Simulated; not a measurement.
SnS$_{2}$ under load (space group P-3m1), r2SCAN+D4 with spin-orbit coupling, rigid bands. Condition of this run: hydrostatic pressure 10 GPa (the target of the relaxation). Band gap 1.16 eV, N_c = 3.09e19 cm⁻³ and N_v = 9.03e19 cm⁻³ at 300 K, conductivity masses along z (a = (3.56, 0.00, 0.00) Å; b = (-1.78, 3.09, 0.00) Å; c = (0.00, 0.00, 5.29) Å) of 0.263 mₑ (electrons) and 0.226 mₑ (holes). Take k_BT = 0.02585 eV.

### Question
Find the intrinsic carrier density and the intrinsic Fermi level.

### Answer
n_i = √(N_c N_v) exp(−E_g/2k_BT) = 5.28e19 × exp(−22.44) = 9.5e9 cm⁻³. The level lies (k_BT/2) ln(N_v/N_c) = 14 meV from mid-gap (positive towards the conduction band). Each 0.1 eV added to the gap lowers n_i by a factor of 6.9.

### Question
What thermal injection velocity √(2k_BT/πm) limits a ballistic channel along the direction named?

### Answer
1.05e7 cm/s for electrons and 1.13e7 cm/s for holes, a ratio of √(m_h/m_e) = 0.927, for dilute carriers.

### Question
What built-in voltage has an abrupt junction with N_A = 1e16 and N_D = 1e17 cm⁻³, all dopants ionised?

### Answer
V_bi = E_g/e − (k_BT/e) ln(N_c N_v/(N_A N_D)) = 1.16 − 0.02585 × 14.84 = 0.78 V, for the computed gap.

Rigid bands with the computed gap; masses take one relaxation time for all states. Geometry: cell and atoms relaxed with r2SCAN+D4.
